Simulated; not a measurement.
(BeTe)n/(CdS)m (111) superlattices, zinc blende type

Atoms and period relaxed at a fixed in-plane lattice; gaps on the mesh and listed points. Materials are held in the type named, stable or not.

Computed with PBE (plane waves to 420 eV, PAW). Spin–orbit coupling is left out; with elements this heavy it can move edges by tenths of an eV.

| n/m | in-plane lattice | period (Å) | PBE gap (eV) |
|---|---|---|---|
| (1) 4/5 | BeTe | 31.01 | 0.00 |
| (2) 3/12 | CdS | 50.90 | 0.00 |
| (3) 4/5 | CdS | … | … |
| (4) 12/3 | CdS | 49.02 | 0.42 |

### Question
What belongs in the gaps?

### Answer

- (3) 4/5, period (Å): 30.14
- (3) 4/5, PBE gap (eV): 0.14
